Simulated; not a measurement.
Band offset of GaP/GaP0.75As0.25 (0001) on GaP by the potential line-up, from a (0001) superlattice of 6 layers of GaP and 6 of GaP0.75As0.25 (both in the wurtzite type), in-plane lattice that of GaP; the cell holds Ga48P42As6 (GaP held in this type, which need not be the stable form; the alloy is one fixed pattern in a 16-atom cell, repeated, and so ordered). Offsets are the edge of GaP0.75As0.25 less that of GaP.

Methods: PBE (plane waves to 420 eV, PAW); HSE06 (plane waves to 420 eV, PAW). Geometries and values that name no level are of the first. Spin–orbit coupling is left out; PBE gaps are too small against experiment. Its k-point mesh 5×5×1, Fermi–Dirac width 0.01 eV. HSE06 ran on meshes of its own (6×6×3, 3×3×3); its edges and gaps are taken over the mesh and over extra points off it, mostly where PBE has its edges.

```
quantity (eV)                                          GaP  GaP0.75As0.25
---------------------------------------------------  -----  -------------
valence edge over the bulk's mean potential (HSE06)  3.036          2.792
conduction edge over the same (HSE06)                5.113          4.677
```

In the superlattice the mean electrostatic potential energy in GaP0.75As0.25 lies +0.445 eV against that in GaP (PBE).

Work out the offsets.

Valence: 2.792 − (3.036) + (+0.445) = +0.201 eV. Conduction: 4.677 − (5.113) + (+0.445) = +0.009 eV.
